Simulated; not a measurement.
Effect of biaxial strain +2.50 %, plane normal [111], relaxed out of plane on MgSe

Consider MgSe in the rock salt structure (space group Fm-3m, No. 225; a = 5.3913 Å). Axes: x, y, z lie along the cube axes.

Now apply this change: tensile biaxial strain of 2.50 % in the plane normal to [111], as in epitaxy on a mismatched substrate; the out-of-plane cell vector and the atoms relax.

All numbers come from LDA (PAW, spin-orbit coupling left out). Settings: 11×11×11 k-points, 0.05 eV Fermi–Dirac smearing.

- Volume per atom: 20.28 Å³ (base 19.59 Å³)
- Space group: R-3m (No. 166) (base Fm-3m (No. 225))
- Shortest interatomic distance: 2.728 Å (base 2.696 Å)
- Energy relative to the base (free energy F): +11 meV/atom
- Pressure (mean of the normal stresses, compression positive): -2.21 GPa (base 0.00 GPa)
- Band gap: 1.40 eV (base 1.72 eV)
- Gap character: indirect, Γ → F
- Smallest direct gap: 2.10 eV (base 2.60 eV)
- Hole mass: 0.12 mₑ out of plane, 1.6 mₑ in plane (at Γ)
- Valence-band top at Γ (three highest levels, from the VBM): 0.00, -0.36, -0.36 eV (base 0.00, 0.00, 0.00 eV)
- Out-of-plane strain: -1.48 %
- Ratio −ε⊥/ε∥: 0.59

Masses are band curvatures over ±0.01 Å⁻¹ around the edge. Whether these cells are dynamically stable was not tested. k-point labels follow each cell's own Brillouin zone.
